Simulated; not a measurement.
```yaml
crystal:
  lattice:
    - [8.69080, 0.00000, 0.00000]
    - [-4.34540, 7.52646, 0.00000]
    - [0.00000, 0.00000, 24.79000]
  atoms:
    - { symbol: B, position: [0.16659, 0.66663, 0.36419] }
    - { symbol: B, position: [0.33321, 0.99993, 0.36351] }
    - { symbol: B, position: [0.16666, 0.16658, 0.36228] }
    - { symbol: B, position: [0.33337, 0.49996, 0.36419] }
    - { symbol: B, position: [0.50004, 0.83341, 0.36419] }
    - { symbol: B, position: [0.49996, 0.33329, 0.36404] }
    - { symbol: B, position: [0.66672, 0.66679, 0.36351] }
    - { symbol: B, position: [0.83342, 0.00008, 0.36228] }
    - { symbol: B, position: [0.66671, 0.16668, 0.36404] }
    - { symbol: B, position: [0.83332, 0.50004, 0.36404] }
    - { symbol: B, position: [0.99992, 0.83334, 0.36228] }
    - { symbol: B, position: [0.00007, 0.33328, 0.36351] }
    - { symbol: N, position: [0.16670, 0.49995, 0.36422] }
    - { symbol: N, position: [0.33326, 0.83330, 0.36422] }
    - { symbol: N, position: [0.16657, 0.99989, 0.36191] }
    - { symbol: N, position: [0.33330, 0.33319, 0.36340] }
    - { symbol: N, position: [0.50005, 0.66674, 0.36422] }
    - { symbol: N, position: [0.49995, 0.16657, 0.36412] }
    - { symbol: N, position: [0.66662, 0.50005, 0.36412] }
    - { symbol: N, position: [0.83331, 0.83343, 0.36191] }
    - { symbol: N, position: [0.66681, 0.00011, 0.36340] }
    - { symbol: N, position: [0.83343, 0.33338, 0.36412] }
    - { symbol: N, position: [0.99989, 0.66670, 0.36340] }
    - { symbol: N, position: [0.00011, 0.16669, 0.36191] }
    - { symbol: Se, position: [0.95214, 0.19063, 0.50163] }
    - { symbol: Se, position: [0.09541, 0.61898, 0.50166] }
    - { symbol: Se, position: [0.23849, 0.04786, 0.50163] }
    - { symbol: Se, position: [0.38102, 0.47643, 0.50166] }
    - { symbol: Se, position: [0.52357, 0.90459, 0.50166] }
    - { symbol: Se, position: [0.66667, 0.33333, 0.50162] }
    - { symbol: Se, position: [0.80937, 0.76151, 0.50163] }
    - { symbol: Mo, position: [0.00000, 0.00000, 0.56901] }
    - { symbol: Mo, position: [0.14288, 0.42857, 0.56912] }
    - { symbol: Mo, position: [0.28568, 0.85712, 0.56912] }
    - { symbol: Mo, position: [0.42867, 0.28586, 0.56910] }
    - { symbol: Mo, position: [0.57143, 0.71432, 0.56912] }
    - { symbol: Mo, position: [0.71414, 0.14281, 0.56910] }
    - { symbol: Mo, position: [0.85719, 0.57133, 0.56910] }
    - { symbol: Se, position: [0.95230, 0.19031, 0.63658] }
    - { symbol: Se, position: [0.09525, 0.61900, 0.63664] }
    - { symbol: Se, position: [0.23801, 0.04770, 0.63658] }
    - { symbol: Se, position: [0.38100, 0.47625, 0.63664] }
    - { symbol: Se, position: [0.52375, 0.90475, 0.63664] }
    - { symbol: Se, position: [0.66667, 0.33333, 0.63663] }
    - { symbol: Se, position: [0.80969, 0.76199, 0.63658] }
```

All values below come from PBE+D3(BJ) (plane waves to 420 eV, PAW). Spin–orbit coupling is left out; the runs are not spin-polarised; PBE gaps are too small against experiment. Its k-point mesh 4×4×1, Fermi–Dirac width 0.01 eV. A dipole correction is on.

### Question
Name the layers and their stacking, and give its binding, gap and band alignment.

### Answer
MoSe2 (√7×√7) on hBN (√12×√12), twisted by 190.9° (MoSe2 trigonal-prismatic (1H); layers strained to one cell).
The step of the vacuum level across the stack (top less bottom) is +0.19 eV. The in-plane strain of MoSe2 against the same sheet relaxed alone is +0.1 %. The interaction energy of the frozen layers comes out as -20.0 meV/Å² and the interaction energy without the D3 term at this geometry comes out as +4.0 meV/Å². The PBE gap over the mesh and listed points off it is 1.54 eV and the valence and conduction edges under the vacuum level of the lower face comes out as 5.09 and 3.55 eV. The valence and conduction offsets, upper less lower, from the shift of the potential inside the sheets comes out as +0.76 and -2.37 eV, the pair of offsets from the separate layers' vacuum levels is +0.52 and -2.61 eV and the alignment comes out as type I (straddling).
